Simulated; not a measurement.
Worked calculations on one periodic cell of amorphous Si30N41Sc: Si30N41Sc, 72 atoms, volume 813.2 Å³, made by a melt-quench on the CHGNet potential and relaxed with DFT. N atoms were pushed apart under 1.9 Å during the dynamics, to hinder bonds among them. It is a model cell: composition and starting density were chosen by hand, and all elements were melted together. Cycles of charging were run to anneal it. Calculation: PBE, scalar-relativistic without spin-orbit coupling (plane waves to 420 eV, PAW). Sampling: a 2×2×2 Γ-centred mesh; Fermi-Dirac width 0.02 eV; no spin polarisation. Its volume was held where the quench left it, its shape was free, and it stands at a mean pressure of -0.6 GPa with stress components up to 0.7 GPa; the relaxation ran on the zone centre alone. Its density stayed at the set 2.985 g/cm³. The cell is small and was quenched far faster than a real film, so it is one sample of the glass.

Question: Count formal charges (Si +4, N -3, Sc +3). What does the count lead one to expect at the Fermi level, and what does the calculation give?

Answer: 30 × (+4) + 41 × (-3) + 1 × (+3) = 0. The charges balance, so the anion-derived valence states can be full and a gap can open. On this mesh the highest filled and lowest empty level lie 1.97 eV apart; localised defect or tail levels set that (at the zone centre the more localised edge state sits most on one N atom with neighbours Si 1.67 Å, Si 1.67 Å), and the nearest spread-out levels lie 3.0 eV apart.

Four energies for a hole at PBE on the zone centre alone (charged cells in a uniform background, spin-polarised): neutral at the neutral geometry -37007.367 eV; charged at the neutral geometry -37014.947 eV; charged and relaxed -37015.136 eV; neutral at the charged geometry -37006.789 eV.

Question: Find the two relaxation energies and their sum, the reorganisation energy.

Answer: On charging: -37014.947 − (-37015.136) = 0.189 eV. On discharging: -37006.789 − (-37007.367) = 0.578 eV. The sum is 0.767 eV. The carrier's level spreads over 3 of the 72 atoms' worth, so it counts as localised, most on one N atom with neighbours Si 1.67 Å, Si 1.67 Å (neutral geometry). The values are uncorrected: the image energy of a point charge in this cell, 2.84 × 14.40 / (2 × 9.3) = 2.2 eV before screening, is screened by electrons alone at the fixed geometry and by ions too after relaxing, and the carrier can be spread before it relaxes, so the charging term can be off by up to that value times 1/ε∞, some tenths of an eV. The discharging term compares two neutral cells, so image charges touch it only through the relaxed geometry. PBE's self-interaction favours spread-out carriers, so a hybrid can localise more.
